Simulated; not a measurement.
RbSrCO3F (P-6m2, No. 187, 7 atoms in the cell; start COD 4107201), treated with G0W0@PBEsol+SOC (plane waves, hard PAW, contour deformation, complete-basis limit, spin–orbit shift from PBEsol).

Settings: largest k mesh 6×6×4 (not extrapolated in the mesh).

Cell (measured lattice):

```
RbSrCFO3
1.0
    5.30000     0.00000     0.00000
   -2.65000     4.58993     0.00000
    0.00000     0.00000     4.79000
Sr Rb F O C
1 1 1 3 1
Cartesian
  2.65000   1.52998   2.39500
  0.00000   3.05996   0.00000
  2.65000   1.52998   0.00000
  0.00000   1.29589   2.39500
 -1.52772   3.94199   2.39500
  1.52773   3.94199   2.39500
  0.00000   0.00000   2.39500
```

Q: What does this level give for the band gap?

A: 
- band gap: 7.12 eV

Note: spin–orbit coupling enters as the shift of the gap found with a semilocal functional; the file's cell can be that of a phase stable at another temperature; cell and atoms aren't relaxed at this level.

Static lattice: no zero-point or thermal effects.

The result took roughly 80 core-minutes.

The program is a first-principles code.
